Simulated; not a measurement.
**Response to strain in BN**

Start from BN in the h-BN type structure (space group P6_3/mmc, No. 194; a = 2.506 Å, c = 6.616 Å; layered, stacked along the Cartesian z axis). Axes: x lies along a and z along c of the hexagonal cell.

Strains are applied to the cell and any free atomic positions relax; under biaxial strain the out-of-plane vector relaxes too.

Level of theory: PBE-D3(BJ) (PAW; 420 eV plane waves; no spin-orbit coupling), earlier PAW set.

| variant | smallest direct gap | volume per atom | band gap |
|---|---|---|---|
| base | 4.64 eV | 8.99 Å³ | 4.24 eV |
| biaxial strain −3.02 %, plane normal [001], relaxed out of plane | 4.87 eV | 8.42 Å³ | 4.39 eV |
| biaxial strain +2.40 %, plane normal [001], relaxed out of plane | 4.45 eV | 9.45 Å³ | 4.11 eV |
| isotropic strain +3.98 % | 4.34 eV | 10.11 Å³ | 4.08 eV |
| isotropic strain +5.63 % | 4.22 eV | 10.60 Å³ | 4.02 eV |
| uniaxial strain ε_xx = −0.92 % | 4.67 eV | 8.91 Å³ | 4.22 eV |
| uniaxial strain ε_xx = +2.85 % | 4.46 eV | 9.25 Å³ | 4.09 eV |
| uniaxial strain ε_yy = −3.68 % | 4.68 eV | 8.66 Å³ | 4.21 eV |
| uniaxial strain ε_zz = −2.46 % | 4.60 eV | 8.77 Å³ | 4.19 eV |

Whether these cells are dynamically stable was not tested.
